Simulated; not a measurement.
Take CsSnBr₃ in the cubic perovskite structure (space group Pm-3m, No. 221; a = 5.896 Å) as the base. Axes: x, y, z lie along the cube axes.

Computed with PBE, scalar-relativistic without spin-orbit coupling.

For the base:

| Item | Result |
|---|---|
| Volume per atom | 41.00 Å³ |
| Pressure | 0.0 kbar |

Perturbation: biaxial strain −3.18 %, plane normal [110], relaxed out of plane (Cartesian); in-plane vectors clamped, the third vector and the atoms free.

Q: What happens to the energy relative to the base?

A: The energy increases by 9.1 meV/atom.

Q: Estimate the effect on the volume per atom.

A: The volume per atom shrinks by 1.44 Å³ (41.00 Å³ → 39.56 Å³).

Q: How does this affect the pressure?

A: The pressure (mean of the normal stresses, compression positive) goes from zero to 7.9 kbar.

No phonon test of stability was made. Many cubic perovskites are stable only at high temperature; tilts and polar distortions were not tested.
